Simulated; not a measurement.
We look at the formation energy of the neutral V_Al in AlP (zinc blende, F-43m). Reaction: 32 AlP (zinc blende) → cell A + Al (fcc).

Cell A: a supercell of 64 sites of AlP (zinc blende, F-43m) with one empty Al site amid 4 P; an odd number of electrons; spin state with PBE: parallel moments, net moment 1.5 μB a cell, k-point mesh 2×2×2.
```
CELL_PARAMETERS angstrom
     11.01389     0.00000     0.00000
      0.00000    11.01389     0.00000
      0.00000     0.00000    11.01389
ATOMIC_POSITIONS crystal
  Al 0.00001 0.24804 0.24783
  Al 0.24747 0.00035 0.24785
  Al 0.24740 0.24782 0.00024
  P  0.12287 0.12318 0.12329
  P  0.12465 0.37500 0.37494
  P  0.37429 0.12529 0.37472
  P  0.37429 0.37474 0.12535
  Al 0.99980 0.00034 0.50028
  Al 0.99974 0.24791 0.75258
  Al 0.24724 0.00057 0.75284
  Al 0.24945 0.25008 0.49991
  P  0.12484 0.12545 0.62516
  P  0.12478 0.37527 0.87521
  P  0.37487 0.12529 0.87535
  P  0.37470 0.37527 0.62518
  Al 0.99974 0.50020 0.00025
  Al 0.99984 0.75256 0.24782
  Al 0.24947 0.50003 0.24996
  Al 0.24729 0.75268 0.00034
  P  0.12477 0.62512 0.12533
  P  0.12482 0.87527 0.37526
  P  0.37466 0.62528 0.37534
  P  0.37483 0.87519 0.12529
  Al 0.99971 0.50029 0.50046
  Al 0.99971 0.75262 0.75252
  Al 0.24947 0.50033 0.75061
  Al 0.24939 0.75065 0.50044
  P  0.12478 0.62569 0.62573
  P  0.12257 0.87728 0.87734
  P  0.37415 0.62578 0.87533
  P  0.37406 0.87532 0.62590
  Al 0.49995 0.00012 0.00028
  Al 0.49979 0.24988 0.24987
  Al 0.75246 0.00000 0.24762
  Al 0.75222 0.24776 0.99973
  P  0.62491 0.12522 0.12520
  P  0.62479 0.37535 0.37511
  P  0.87482 0.12527 0.37514
  P  0.87474 0.37519 0.12518
  Al 0.49964 0.00050 0.50020
  Al 0.49990 0.25006 0.75048
  Al 0.75211 0.00064 0.75252
  Al 0.75005 0.24986 0.50021
  P  0.62503 0.12539 0.62549
  P  0.62506 0.37490 0.87528
  P  0.87713 0.12292 0.87736
  P  0.87450 0.37482 0.62577
  Al 0.49962 0.50024 0.00017
  Al 0.49984 0.75062 0.25007
  Al 0.75025 0.50042 0.24980
  Al 0.75224 0.75262 0.00031
  P  0.62508 0.62565 0.12541
  P  0.62516 0.87529 0.37484
  P  0.87460 0.62567 0.37496
  P  0.87709 0.87712 0.12302
  Al 0.49983 0.50037 0.50021
  Al 0.49952 0.75065 0.75061
  Al 0.74991 0.50021 0.75064
  Al 0.75001 0.75070 0.50025
  P  0.62463 0.62541 0.62534
  P  0.62483 0.87522 0.87516
  P  0.87473 0.62516 0.87519
  P  0.87470 0.87535 0.62524
```

Reference: Al (fcc, Fm-3m), 1 atom in the cell, k-point mesh 26×26×26 on the run's own vectors. Conventional cell: a = b = c = 4.0410 Å, α = β = γ = 90.00°.

Reference: AlP (zinc blende, F-43m), 64 atoms in the cell, the relaxed perfect crystal repeated, atoms not moved again, k-point mesh 2×2×2 on the run's own vectors.

Plane-wave PAW calculations with the program, its PAW set soft_1, cutoff 420 eV. The structures are at rest with PBE, within the held lattices. Neutral cells; Fermi-Dirac smearing of at most 0.10 eV in the solids, energies taken to zero width. Larger cells are relaxed from a start prepared with the learned potential CHGNet till forces fall under 0.03 eV/Å, which some starts already meet. A dispersion term (D3(BJ), or D4 for r2SCAN) was computed beside these levels and is taken off wherever the name lacks it. Space groups of crystals are read within 0.01 Å. Nuclei at rest; no vibrational terms. Cells are local rest points, mostly with their start's symmetry. Spin states are those reached from the starting moments, not proven ground states. Values are for these cell sizes. Mesh and cell size may move defect energies by 0.1 eV or more. The value holds for the reservoirs listed; other chemical potentials shift it.

Q: Give the value at the level PBE.

A: 5.16 eV, for 32 AlP (zinc blende) → cell A + Al (fcc).
